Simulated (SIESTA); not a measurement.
A self-consistent single point of graphite, C (P6_3/mmc, 4 atoms in the cell) with SIESTA

Method of the run: GGA PBE, numerical atomic orbitals DZP, PseudoDojo PBE standard norm-conserving potentials (rewritten from UPF to PSML) in SIESTA.

This input was run:

```
# files in the folder: C.psml (PseudoDojo PBE standard)
SystemName  C
SystemLabel c

NumberOfAtoms                4
NumberOfSpecies              1
%block ChemicalSpeciesLabel
  1 6 C
%endblock ChemicalSpeciesLabel
LatticeConstant              1.0 Ang
%block LatticeVectors
     1.230000000   -2.130422490    0.000000000
     1.230000000    2.130422490    0.000000000
     0.000000000    0.000000000    6.710000000
%endblock LatticeVectors
AtomicCoordinatesFormat      Ang
%block AtomicCoordinatesAndAtomicSpecies
     0.000000000    0.000000000    1.677500000  1
     0.000000000    0.000000000    5.032500000  1
     1.230000000    0.710140844    1.677500000  1
     1.230000000   -0.710140844    5.032500000  1
%endblock AtomicCoordinatesAndAtomicSpecies

XC.functional                GGA
XC.authors                   PBE
PAO.BasisSize                DZP
PAO.EnergyShift              0.01 Ry
MeshCutoff                   300 Ry
%block kgrid.MonkhorstPack
   15   0   0  0.0
    0  15   0  0.0
    0   0   5  0.0
%endblock kgrid.MonkhorstPack
OccupationFunction           MP
OccupationMPOrder            0
ElectronicTemperature        1578.21 K

MaxSCFIterations             150
SCF.Mixer.Method             Broyden
SCF.Mixer.Weight             0.1
SCF.Mixer.History            8
SCF.DM.Tolerance             1.0E-04
Diag.ParallelOverK           true
WriteForces                  true
```

Output, abridged:

```
reinit: Reading from file input.fdf

reinit: System Name: C
reinit: System Label: c

coor:   Atomic-coordinates input format  =     Cartesian coordinates
coor:                                          (in Angstroms)

siesta: Atomic coordinates (Bohr) and species
siesta:      0.00000   0.00000   3.17002  1        1
siesta:      0.00000   0.00000   9.51005  1        2
siesta:      2.32436   1.34197   3.17002  1        3
siesta:      2.32436  -1.34197   9.51005  1        4

siesta: System type = bulk

initatomlists: Number of atoms, orbitals, and projectors:      4    52    32

siesta: ******************** Simulation parameters ****************************
redata: Spin configuration                          = none
redata: Time-Reversal Symmetry                      = T
redata: Number of Atomic Species                    =        1
redata: Mesh Cutoff                                 =   300.0000 Ry
redata: Net charge of the system                    =     0.0000 |e|
redata: Min. number of SCF Iter                     =        0
redata: Max. number of SCF Iter                     =      150
redata: SCF convergence failure will abort job
redata: SCF mix quantity                            = Hamiltonian
redata: Mix DM or H after convergence               =   F
redata: Recompute H after scf cycle                 =   F
redata: Mix DM in first SCF step                    =   T
redata: No kicks to SCF
redata: DM Mixing Weight for Kicks                  =     0.5000
redata: Require Harris convergence for SCF          =   F
redata: Harris energy tolerance for SCF             =     0.000100 eV
redata: Require DM convergence for SCF              =   T
redata: DM tolerance for SCF                        =     0.000100
redata: Require EDM convergence for SCF             =   F
redata: EDM tolerance for SCF                       =     0.001000 eV
redata: Require H convergence for SCF               =   T
redata: Hamiltonian tolerance for SCF               =     0.001000 eV
redata: Require (free) Energy convergence for SCF   =   F
redata: (free) Energy tolerance for SCF             =     0.000100 eV
redata: Using DFT-D3 dispersion                     =   F
redata: Using Saved Data (generic)                  =   F
redata: Method of Calculation                       = Diagonalization
redata: Electronic Temperature                      =  1578.2100 K
redata: Number of TDED substeps                     =        3
redata: Dynamics option                             = Single-point calculation
redata: Save all siesta data in one NC              =   F
redata: ***********************************************************************

%block SCF.Mixers
  Broyden
%endblock SCF.Mixers

%block SCF.Mixer.Broyden
  # Mixing method
  method broyden

  # Mixing options
  weight 0.1000
  weight.linear 0.1000
  weight.prime 0.1000
  history 8
%endblock SCF.Mixer.Broyden

DM_history_depth set to one: no extrapolation allowed by default for geometry relaxation
Size of DM history Fstack: 1
Total number of electrons:    16.000000
Total ionic charge:    16.000000

* ProcessorY, Blocksize:    1  53

* Orbital distribution balance (max,min):    52    52

 Kpoints in:          600 . Kpoints trimmed:          563

siesta: k-grid: Number of k-points = 563
siesta: k-points from Monkhorst-Pack grid
siesta: k-cutoff (effective) =    16.775 Ang
siesta: k-point supercell and displacements
siesta: k-grid:    15     0     0      0.000
siesta: k-grid:     0    15     0      0.000
siesta: k-grid:     0     0     5      0.000

diag: Algorithm                                     = D&C
diag: Parallel over k                               =   F
diag: Use parallel 2D distribution                  =   F
diag: Parallel block-size                           = 53
diag: Parallel distribution                         =     1 x     1
diag: Used triangular part                          = Lower
diag: Absolute tolerance                            =  0.100E-15
diag: Orthogonalization factor                      =  0.100E-05
diag: Memory factor                                 =  1.0000

superc: Internal auxiliary supercell:     7 x     7 x     3  =     147
superc: Number of atoms, orbitals, and projectors:    588   7644   4704

                        Single-point calculation

superc: Internal auxiliary supercell:     7 x     7 x     3  =     147
superc: Number of atoms, orbitals, and projectors:    588   7644   4704

outcell: Unit cell vectors (Ang):
        1.230000   -2.130422    0.000000
        1.230000    2.130422    0.000000
        0.000000    0.000000    6.710000

outcell: Cell vector modules (Ang)   :    2.460000    2.460000    6.710000
outcell: Cell angles (23,13,12) (deg):     90.0000     90.0000    120.0000
outcell: Cell volume (Ang**3)        :     35.1660
new_DM -- step:     1
Initializing Density Matrix...

Attempting to read DM from file... Failed...
DM filled with atomic data:

InitMesh: MESH = 24 x 24 x 72 = 41472
InitMesh: Mesh cutoff (required, used) =   300.000   318.216 Ry

stepf: Methfessel-Paxton step function
       Using Hermite-Gauss polynomials of order  0

        iscf     Eharris(eV)        E_KS(eV)     FreeEng(eV)     dDmax    Ef(eV) dHmax(eV)
   scf:    1     -651.517790     -654.294511     -654.295970  1.827218 -5.637910  2.151392
   scf:    2     -654.414733     -654.355192     -654.356645  0.009894 -5.519939  1.852348
   scf:    3     -654.675292     -654.539422     -654.540836  0.070197 -4.805019  0.032914
   scf:    4     -654.539328     -654.539379     -654.540793  0.000855 -4.816006  0.022521
   scf:    5     -654.539689     -654.539562     -654.540974  0.002170 -4.825134  0.012421
   scf:    6     -654.539584     -654.539574     -654.540986  0.000381 -4.827482  0.011979
   scf:    7     -654.539589     -654.539584     -654.540996  0.000195 -4.831400  0.001691
   scf:    8     -654.539584     -654.539584     -654.540996  0.000023 -4.831957  0.000429

SCF Convergence by DM+H criterion
max |DM_out - DM_in|         :     0.0000230071
max |H_out - H_in|      (eV) :     0.0004292665
SCF cycle converged after 8 iterations

Using DM_out to compute the final energy and forces

siesta: E_KS(eV) =             -654.5396

siesta: E_KS - E_eggbox =      -654.5396

siesta: Atomic forces (eV/Ang):
     1    0.000000    0.000316   -0.000000
     2    0.000000   -0.000316   -0.000000
     3    0.000000   -0.000316    0.000000
     4    0.000000    0.000316   -0.000000
   Tot    0.000000   -0.000000   -0.000000
   Max    0.000316
   Res    0.000182    sqrt( Sum f_i^2 / 3N )
   Max    0.000316    constrained

Stress tensor Voigt[x,y,z,yz,xz,xy] (kbar):     -172.44     -172.42      -12.76       -0.00       -0.00        0.00
(Free)E + p*V (eV/cell)     -651.9245
Target enthalpy (eV/cell)     -654.5410

siesta: Program's energy decomposition (eV):
siesta: Ebs     =      -224.169921
siesta: Eions   =      1128.646865
siesta: Ena     =       296.733464
siesta: Ekin    =       449.381712
siesta: Enl     =       -23.095440
siesta: Eso     =         0.000000
siesta: Edftu   =         0.000000
siesta: DEna    =       -16.434865
siesta: DUscf   =         1.159249
siesta: DUext   =         0.000000
siesta: Ex      =      -213.159720
siesta: Ec      =       -20.477119
siesta: Exc     =      -233.636839
siesta: Eharris =      -654.539584
siesta: Etot    =      -654.539584
siesta: FreeEng =      -654.540996

siesta: Stress tensor (static) (eV/Ang**3):
siesta:    -0.107632    0.000000   -0.000000
siesta:     0.000000   -0.107617    0.000000
siesta:    -0.000000   -0.000000   -0.007964

siesta: Cell volume =         35.166032 Ang**3

siesta: Pressure (static):
siesta:                Solid            Molecule  Units
siesta:           0.00081037          0.00081041  Ry/Bohr**3
siesta:           0.07440447          0.07440872  eV/Ang**3
siesta:         119.20910273        119.21591575  kBar
```

The run converged in 8 iterations.

The starting cell has typed, rounded lattice constants, without a prior relaxation at this level. Values carry the incompleteness of an atom-centred basis. With a pressure of about 12 GPa the cell is away from its equilibrium volume at this level. Most of the stress lies in the plane of the layers. No dispersion correction was used, and plain PBE hardly binds graphite's layers, so it is unfit for their spacing.
